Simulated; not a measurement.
Mg2Sn: isotropic strain +2.00 %

The parent structure is Mg$_{2}$Sn (space group Fm-3m, No. 225; a = 6.747 Å; relaxed with 0.1 eV smearing).

Modification: every lattice vector is stretched by 2.00 %, atoms relaxed at fixed cell.

Level of theory: DFT with PBEsol, PAW potentials and a 420 eV plane-wave cutoff, scalar-relativistic without spin-orbit coupling. k-mesh 15×15×15 (Γ-centred); smearing 0.1 eV (Fermi–Dirac).

```csv
quantity,base,changed,shift
volume per atom,25.60 Å³,27.16 Å³,+1.567 Å³
space group,Fm-3m (No. 225),Fm-3m (No. 225),–
shortest interatomic distance,2.922 Å,2.980 Å,+0.058 Å
energy relative to the base (free energy F),0 meV/atom,+12 meV/atom,+12 meV/atom
pressure,0.0 GPa,-2.3 GPa,-2.3 GPa
band gap,zero,zero,–
```

Final structure:

```
CELL_PARAMETERS angstrom
      0.00000     3.44103     3.44103
      3.44103     0.00000     3.44103
      3.44103     3.44103     0.00000
ATOMIC_POSITIONS crystal
  Mg 0.25000 0.25000 0.25000
  Mg 0.75000 0.75000 0.75000
  Sn 0.00000 0.00000 0.00000
```

Cost of the whole job for the changed cell (relaxation, final SCF and bands): very roughly 25 core-seconds.

No phonon test of stability was made.
